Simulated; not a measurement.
Start of a relaxation of (PbSe)6/(PbTe)6 rock salt (001) superlattice on PbSe -1.0%:

```xyz
24
Lattice="4.3534 0.0000 0.0000 0.0000 4.3534 0.0000 0.0000 0.0000 39.3348" Properties=species:S:1:pos:R:3 pbc="T T T"
Pb     0.0000     0.0000     0.0000
Se     2.1767     2.1767     0.0000
Pb     2.1767     2.1767     3.1290
Se     0.0000     0.0000     3.1290
Pb     0.0000     0.0000     6.2581
Se     2.1767     2.1767     6.2581
Pb     2.1767     2.1767     9.3871
Se     0.0000     0.0000     9.3871
Pb     0.0000     0.0000    12.5161
Se     2.1767     2.1767    12.5161
Pb     2.1767     2.1767    15.6452
Se     0.0000     0.0000    15.6452
Pb     0.0000     0.0000    18.9231
Te     2.1767     2.1767    18.9231
Pb     2.1767     2.1767    22.3498
Te     0.0000     0.0000    22.3498
Pb     0.0000     0.0000    25.7766
Te     2.1767     2.1767    25.7766
Pb     2.1767     2.1767    29.2033
Te     0.0000     0.0000    29.2033
Pb     0.0000     0.0000    32.6301
Te     2.1767     2.1767    32.6301
Pb     2.1767     2.1767    36.0569
Te     0.0000     0.0000    36.0569
```

Calculation: PBE (plane waves to 420 eV, PAW). Scalar-relativistic, without spin–orbit coupling. Its k-point mesh 7×7×1, Fermi–Dirac width 0.01 eV.

Held fixed: cell quantities a, b, angles; free forces relaxed under 0.02 eV/Å.

What does it relax into, and how much energy is released?

The energy falls by 0.200 eV, and the end has space group P4/nmm, which the start had and the run cannot lower.

```xyz
24
Lattice="4.3534 0.0000 0.0000 0.0000 4.3534 0.0000 0.0000 0.0000 38.7650" Properties=species:S:1:pos:R:3 pbc="T T T"
Pb     0.0000     0.0000    -0.1107
Se     2.1767     2.1767    -0.0592
Pb     2.1767     2.1767     3.0599
Se     0.0000     0.0000     3.0287
Pb     0.0000     0.0000     6.1397
Se     2.1767     2.1767     6.1543
Pb     2.1767     2.1767     9.2788
Se     0.0000     0.0000     9.2643
Pb     0.0000     0.0000    12.3586
Se     2.1767     2.1767    12.3899
Pb     2.1767     2.1767    15.5293
Se     0.0000     0.0000    15.4778
Pb     0.0000     0.0000    18.5184
Te     2.1767     2.1767    18.8657
Pb     2.1767     2.1767    22.3207
Te     0.0000     0.0000    21.8958
Pb     0.0000     0.0000    25.1396
Te     2.1767     2.1767    25.5954
Pb     2.1767     2.1767    29.0440
Te     0.0000     0.0000    28.5882
Pb     0.0000     0.0000    31.8629
Te     2.1767     2.1767    32.2878
Pb     2.1767     2.1767    35.6652
Te     0.0000     0.0000    35.3179
```
